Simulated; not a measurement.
# BeSe: Li interstitial (started 2.11 Å from the nearest host atom)

Take a 16-atom supercell of BeSe in the zinc blende structure (space group F-43m, No. 216; a = 5.178 Å) at its relaxed geometry as the base.

Now apply this change: one Li atom is added in an open site, starting 2.11 Å from the nearest host atom, atoms relaxed at fixed cell, starting from a slightly rattled geometry.

Computed with PBE, no SOC. Γ-centred 4×4×4 mesh, Fermi–Dirac width 0.01 eV.

```json
{
 "largest_displacement_of_a_host_atom_from_its_site_in_the_perfect_cell": "about 0.1 Å",
 "final_site_of_the_added_atom": "tetrahedral interstitial site: 4 Be nearest, then 6 Se at 2.59–2.61 Å"
}
```

Final structure:

```yaml
crystal:
  lattice:
    - [0.00000, 5.17778, 5.17778]
    - [5.17778, 0.00000, 5.17778]
    - [5.17778, 5.17778, 0.00000]
  atoms:
    - { symbol: Se, position: [0.36925, 0.37773, 0.37657] }
    - { symbol: Se, position: [0.36927, 0.37911, 0.87588] }
    - { symbol: Se, position: [0.36919, 0.87699, 0.37806] }
    - { symbol: Se, position: [0.36931, 0.87699, 0.87588] }
    - { symbol: Se, position: [0.86779, 0.37888, 0.37792] }
    - { symbol: Se, position: [0.86780, 0.37890, 0.87566] }
    - { symbol: Se, position: [0.86776, 0.87665, 0.37789] }
    - { symbol: Se, position: [0.86761, 0.87819, 0.87728] }
    - { symbol: Be, position: [0.98879, 0.99793, 0.99687] }
    - { symbol: Be, position: [0.98863, 0.99784, 0.51678] }
    - { symbol: Be, position: [0.98875, 0.51767, 0.99692] }
    - { symbol: Be, position: [0.99947, 0.50090, 0.49997] }
    - { symbol: Be, position: [0.50681, 0.99852, 0.99745] }
    - { symbol: Be, position: [0.49204, 0.00777, 0.50013] }
    - { symbol: Be, position: [0.49211, 0.50126, 0.00659] }
    - { symbol: Be, position: [0.49211, 0.50129, 0.50013] }
    - { symbol: Li, position: [0.11669, 0.12847, 0.12763] }
```

Other spin states of the defect cell were not ruled out. The cell is small, so the values are those of an ordered compound at a high defect concentration; dilute-limit values will differ. Seeded moments were not kept for Li interstitial (started 2.11 Å from the nearest host atom). The defect cell is spin-polarised and ends with 0.0 μB.
